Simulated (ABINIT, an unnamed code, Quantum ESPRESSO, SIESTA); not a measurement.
**Code comparison for TiN (Fm-3m, 2 atoms in the cell)**

Self-consistent single point.

```
TiN
1.0
    0.00000     2.12000     2.12000
    2.12000     0.00000     2.12000
    2.12000     2.12000     0.00000
Ti N
1 1
Direct
  0.00000   0.00000   0.00000
  0.50000   0.50000   0.50000
```

All programs got the same cell, k-point mesh and kind of occupations (in the unnamed code's words: kpoints.mp_grid.grid = 18 18 18; scf.occupations.method = fermi_dirac; scf.occupations.width = 0.0073 Ry); potentials, basis and cutoffs are each program's usual ones.

| code | model | pressure (GPa) | k-points | cutoff |
|---|---|---|---|---|
| ABINIT | PBE, PAW (JTH v2.0 PBE PAW) | 1.94 | 195 | 30 Ha |
| Quantum ESPRESSO | PBE, SSSP 1.1.2 precision (PBE) pseudopotentials | 0.93 | 195 | 75 Ry |
| SIESTA | GGA PBE, numerical atomic orbitals DZP, PseudoDojo PBE standard norm-conserving potentials (rewritten from UPF to PSML) | 3.06 | 3096 | grid 400 Ry |
| unnamed code | PBE, default PAW files | 1.02 | 195 | default |

The spread over the programs that give each value: pressure within 2.13 GPa.

The starting cell has typed, rounded lattice constants, without a prior relaxation at this level. On the unnamed code's run: Spin polarisation is off, which suits rock-salt TiN, a non-magnetic metal.

Task: Why do the programs differ, and what cannot be compared?

Result: Differences of this kind can come from the potentials, where these differ, and from what each basis and cutoff leave unconverged. The zero of total energies and Fermi levels follows the potentials and each program's conventions, so they are not compared here. SIESTA uses small atom-centred bases, whose incompleteness enters pressures, forces and empty levels differently from a plane-wave cutoff. The unnamed code's pressure is given at a fixed set of plane waves, as the other plane-wave codes print theirs; with its correction for the finite basis it is 1.51 GPa (the shift of 0.49 GPa shows how far the cutoff is from converged). The unnamed code's smearing width was typed in Ry to four decimals, so it matches the others to a few per cent. The programs reduce the same mesh by symmetry to different extents, which changes the work and not the result. In the pressure, SIESTA (by 2.04) lies more than 1 GPa from the median of the plane-wave programs.

Left out of this page: GPAW, Elk and FLEUR (not drawn, or without a comparable value).

The unnamed code is a quantum-chemistry and plane-wave program.

Keys are those of the unnamed code.
